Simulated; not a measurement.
Strongest site found for several adsorbates on hcp Co, ferromagnetic (0001).

Method: PBE (plane waves to 420 eV, PAW).

Counted are starts at which the adsorbate stayed whole and on top. Thin slabs; no dispersion, zero-point or thermal terms; negative values mean binding relative to the reference, which for Si and Sn is the bulk crystal, per atom, not a free atom.

```
adsorbate, area an adsorbate            reference  bonded to  E_ads (eV)  shortest bond to the host (Å)
----------------------------  -------------------  ---------  ----------  -----------------------------
Si, 22 Å²                      an atom of silicon       3 Co  (withheld)                     (withheld)
F, 48 Å²                                  ½ F2(g)       3 Co       -3.07                     (withheld)
Sn, 48 Å²                     an atom of beta tin       3 Co       -0.73                           2.60
Br, 22 Å²                                ½ Br2(g)       3 Co  (withheld)                           2.49
```

Question: Some entries are withheld; supply them.

Answer: 
- Si, 22 Å², E_ads (eV): -0.24
- Si, 22 Å², shortest bond to the host (Å): 2.25
- F, 48 Å², shortest bond to the host (Å): 2.07
- Br, 22 Å², E_ads (eV): -2.00
